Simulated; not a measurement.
Starting structure for the (10-10) surface of W2C in its 1x1 cell (cut with top plane C + 2 W, bottom plane C + 2 W), outermost plane spacing 1.52 Å in the ideal cut.

```yaml
crystal:
  lattice:
    - [4.77666, 0.00000, 0.00000]
    - [0.00000, 5.24244, 0.00000]
    - [0.00000, 0.00000, 27.00000]
  atoms:
    - { symbol: W, position: [0.24756, 0.16611, 0.30364] }
    - { symbol: W, position: [0.75244, 0.83389, 0.30364] }
    - { symbol: C, position: [0.50000, 0.50000, 0.30382] }
    - { symbol: C, position: [0.50000, 0.00000, 0.35987] }
    - { symbol: W, position: [0.24756, 0.66611, 0.36006] }
    - { symbol: W, position: [0.75244, 0.33389, 0.36006] }
    - { symbol: C, position: [0.00000, 0.50000, 0.41592] }
    - { symbol: W, position: [0.24756, 0.16778, 0.41592] }
    - { symbol: W, position: [0.75244, 0.83222, 0.41592] }
    - { symbol: W, position: [0.24756, 0.66611, 0.47179] }
    - { symbol: W, position: [0.75244, 0.33389, 0.47179] }
    - { symbol: C, position: [0.50000, 0.00000, 0.47197] }
    - { symbol: C, position: [0.50000, 0.50000, 0.52803] }
    - { symbol: W, position: [0.24756, 0.16611, 0.52821] }
    - { symbol: W, position: [0.75244, 0.83389, 0.52821] }
    - { symbol: C, position: [0.00000, 0.00000, 0.58408] }
    - { symbol: W, position: [0.24756, 0.66778, 0.58408] }
    - { symbol: W, position: [0.75244, 0.33222, 0.58408] }
    - { symbol: W, position: [0.24756, 0.16611, 0.63994] }
    - { symbol: W, position: [0.75244, 0.83389, 0.63994] }
    - { symbol: C, position: [0.50000, 0.50000, 0.64013] }
    - { symbol: C, position: [0.50000, 0.00000, 0.69618] }
    - { symbol: W, position: [0.24756, 0.66611, 0.69636] }
    - { symbol: W, position: [0.75244, 0.33389, 0.69636] }
```

All values below come from PBE (plane waves to 420 eV, PAW).

Model: 24-atom slab, C8W16, 10.6 Å thick at the start, 8x7x1 mesh, Fermi-Dirac 0.1 eV, dipole correction, all atoms relaxed; start symmetry kept, larger cells not searched; no spin, no spin-orbit, no U.

Task: Which atoms move most when this structure relaxes, how far, and what energy is gained?

Result: the energy falls by 2.04 eV. Moves over a fifth of the largest (Å, atoms counted from 1):

```tsv
atom	Δx	Δy	Δz
W1	-0.06	0.16	0.23
W2	0.06	-0.16	0.23
W23	-0.06	0.16	-0.23
W24	0.06	-0.16	-0.23
W5	-0.07	0.03	-0.09
W6	0.07	-0.03	-0.09
W19	-0.07	0.03	0.09
W20	0.07	-0.03	0.09
C3	0.00	0.00	-0.09
C22	0.00	0.00	0.09
```

Path of the relaxation:

| step | E − E_final (eV) | largest force component (eV/Å) |
|---|---|---|
| 1 | 2.039 | 2.321 |
| 2 | 0.386 | 0.768 |
| 4 | 0.022 | 0.324 |
| 6 | 0.000 | 0.031 |
| 7 | 0.000 | 0.006 |
